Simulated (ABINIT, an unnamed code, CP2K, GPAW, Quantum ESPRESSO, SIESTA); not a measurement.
**Pb (Fm-3m, 1 atom in the cell) computed with different codes at matched settings**

Relaxation of cell and atoms.

```
CELL_PARAMETERS angstrom
      0.00000     2.52319     2.52319
      2.52319     0.00000     2.52319
      2.52319     2.52319     0.00000
ATOMIC_POSITIONS crystal
  Pb 0.00000 0.00000 0.00000
```

Shared settings, as the unnamed code writes them: kpoints.mp_grid.grid = 11 11 11; scf.occupations.method = fermi_dirac; scf.occupations.width = 0.05 eV. Potentials and cutoffs stand in the table.

```
code                                                                                                                                model  final volume (Å³/atom)       cutoff
----------------  -----------------------------------------------------------------------------------------------------------------------  ----------------------  -----------
ABINIT                                                           PBE, norm-conserving pseudopotentials (PseudoDojo nc-sr-05 PBE standard)                   31.79        31 Ha
Quantum ESPRESSO                                                                                PBE, PSlibrary PAW (PBE) pseudopotentials                   30.84        55 Ry
CP2K                                                              PBE, GPW, DZVP-MOLOPT-SR-GTH basis, GTH-PBE potentials (GTH_POTENTIALS)                   31.98  grid 400 Ry
unnamed                                                                                                            PBE, default PAW files                   31.88       420 eV
GPAW                                                                                         PBE, GPAW PAW datasets PBE (gpaw-data 1.0.1)                   31.62       550 eV
SIESTA            GGA PBE, numerical atomic orbitals DZP, PseudoDojo PBE standard norm-conserving potentials (rewritten from UPF to PSML)                   32.25  grid 350 Ry
```

On the unnamed code's run: spin-orbit coupling is off.

The spread over the programs that give each value: final volume within 1.41 Å³/atom. Most of it comes from Quantum ESPRESSO's row, which lies well below the other five (31.62 to 32.25 Å³/atom). As all six use PBE, that low volume reflects this run's PAW dataset and cutoffs (330 Ry for the density), not the functional, and shouldn't be taken as PBE's volume for lead.

CP2K and SIESTA use small atom-centred bases, whose incompleteness enters pressures, forces and empty levels differently from a plane-wave cutoff. The programs treat the finite-basis stress differently while the cell relaxes: the unnamed code adds an estimate of it, ABINIT smooths its cutoff (ecutsm).

The starting cell comes from a database of computed structures (which also holds hypothetical and non-ambient phases and stackings), without a prior relaxation at this level. Its lattice was rescaled by a random factor within 2.5 % of one.

Keys are those of the unnamed code.
